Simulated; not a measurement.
Start of a relaxation of (B,Al)N alloy cell AlB7N8 (wurtzite start), prepared with a machine-learned potential:

```
CELL_PARAMETERS angstrom
      5.27240     0.00000     0.00000
      0.00000     4.55772     0.00171
      0.00000     0.00163     4.30872
ATOMIC_POSITIONS crystal
  B  0.99002 0.33933 0.00746
  B  0.50998 0.33933 0.00746
  B  0.25000 0.81697 0.00584
  B  0.75000 0.83863 0.99833
  Al 0.25000 0.15938 0.50099
  B  0.75000 0.17506 0.49547
  B  0.50906 0.66360 0.49570
  B  0.99094 0.66360 0.49570
  N  0.97354 0.35031 0.36688
  N  0.52646 0.35031 0.36688
  N  0.25000 0.78661 0.36604
  N  0.75000 0.84675 0.36990
  N  0.25000 0.16630 0.92452
  N  0.75000 0.16668 0.86974
  N  0.50326 0.66856 0.86856
  N  0.99674 0.66856 0.86856
```

Level of theory: PBE (plane waves to 420 eV, PAW). Spin–orbit coupling is left out. Its k-point mesh 3×4×4, Fermi–Dirac width 0.01 eV.

Held fixed: nothing of the cell; free forces relaxed under 0.03 eV/Å.

Question: What does it relax into, and how much energy is released?

Answer: The energy falls by 0.030 eV, and the end has space group Pm, which the start had and the run cannot lower.

```
CELL_PARAMETERS angstrom
      5.28688     0.00000     0.00000
      0.00000     4.55904    -0.00024
      0.00000    -0.00021     4.31166
ATOMIC_POSITIONS crystal
  B  0.99186 0.33821 0.00659
  B  0.50814 0.33821 0.00659
  B  0.25000 0.82102 0.00542
  B  0.75000 0.83747 0.99768
  Al 0.25000 0.16303 0.49658
  B  0.75000 0.17446 0.49575
  B  0.50763 0.66309 0.49637
  B  0.99237 0.66309 0.49637
  N  0.97162 0.35067 0.36724
  N  0.52838 0.35067 0.36724
  N  0.25000 0.78670 0.36559
  N  0.75000 0.84515 0.37156
  N  0.25000 0.16607 0.92177
  N  0.75000 0.16768 0.87100
  N  0.50222 0.66725 0.87113
  N  0.99778 0.66725 0.87113
```
